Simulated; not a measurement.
Surface: Si(100) 2x1 dimer surface, one row of 4 dimers, 5 layers, bottom layer H-capped and fixed, every top atom capped by H; cell 7.7 x 15.3 Å; two neighbouring H replaced by SH; about 5 Å thick over the host's atoms, 24 atoms held; the lower dihydride is canted and the layers over it are shifted sideways by a few tenths of an Å, alike in all states. All values below come from PBE-D3(BJ) (plane waves to 420 eV, PAW). Sampling: 2x1x1 k points. The slab states were run without spin polarisation. A thicker slab, a larger cell or a denser mesh can move such energies by a tenth of an eV or more. All energies are electronic energies at 0 K, without vibrations.

End point of the saddle search for this step (that it has no second negative curvature is not shown): the surface fragment of TMG exchanges a second ligand with a neighbouring S-H group, starting from the surface left by an earlier step (TMG exchanges a ligand with a surface S-H group and alkane forms), after CH4 has left. Atoms near the reaction:

```
atom     x (Å)  y (Å)   z (Å)
------  ------  -----  ------
Si(32)   1.622  8.335   7.568
S(62)   -3.276  8.472   9.823
S(64)    0.516  8.992   9.336
H(65)    0.344  8.365  10.783
Ga(a0)  -1.255  7.525  10.151
C(a5)   -0.901  5.608   9.991
H(a6)   -0.940  5.252   8.958
H(a7)    0.091  5.401  10.407
H(a8)   -1.660  5.073  10.575
C(a9)   -0.505  8.133  12.074
H(a10)  -0.620  9.191  12.332
H(a11)  -1.311  7.571  12.577
H(a12)   0.431  7.737  12.494
```

Task: Which atoms move along the unstable mode, and how sharp is the barrier?

Result: 
```tsv
atom	x	y	z (unit mode)
H(65)	-0.54	-0.15	0.59
Ga(a0)	0.03	0.01	-0.33
H(a11)	0.09	0.00	-0.30
C(a9)	0.24	0.10	-0.05
```
The curvature along the mode is -7.6 eV/Å^2 (its overall sign is arbitrary for the vector); the point lies 1.20 eV over the start.

Here TMG is trimethylgallium.
